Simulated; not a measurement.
SnO2 (model structure, started from the polar ZrO2 type, Pbcn, No. 60, 12 atoms in the cell)

Level of theory: r²SCAN+rVV10 (plane waves, PAW).

Run with plane-wave cutoff 560 eV, 6×8×8 k mesh (along the axes of the cell as run), Fermi–Dirac smearing 0.01 eV, scalar-relativistic PAW data made under PBE.

Cell (relaxed at this level):

```yaml
crystal:
  lattice:
    - [5.72709, 0.00000, 0.00000]
    - [0.00000, 4.72050, 0.00000]
    - [0.00000, 0.00000, 5.22663]
  atoms:
    - { symbol: Sn, position: [0.08417, 0.25000, 0.28533] }
    - { symbol: Sn, position: [0.91583, 0.75000, 0.78533] }
    - { symbol: Sn, position: [0.58417, 0.75000, 0.28533] }
    - { symbol: Sn, position: [0.41583, 0.25000, 0.78533] }
    - { symbol: O, position: [0.35668, 0.01946, 0.11381] }
    - { symbol: O, position: [0.64332, 0.98054, 0.61381] }
    - { symbol: O, position: [0.85668, 0.98054, 0.11381] }
    - { symbol: O, position: [0.14332, 0.01946, 0.61381] }
    - { symbol: O, position: [0.14332, 0.48054, 0.95685] }
    - { symbol: O, position: [0.85668, 0.51946, 0.45685] }
    - { symbol: O, position: [0.64332, 0.51946, 0.95685] }
    - { symbol: O, position: [0.35668, 0.48054, 0.45685] }
```

```
Property                        Value
--------  ---------------------------
band gap  2.13 eV (on the SCF k mesh)
```

Note: the relaxation could raise the start's symmetry but not lower it, so the cell can be a saddle point.

Spin–orbit coupling is not included.

It cost around 30 core-minutes (rough) of CPU time.

A model structure was made by putting elements into a prototype or built by hand; it is no filed structure, need not be a known phase, and can be a saddle point held by its symmetry.
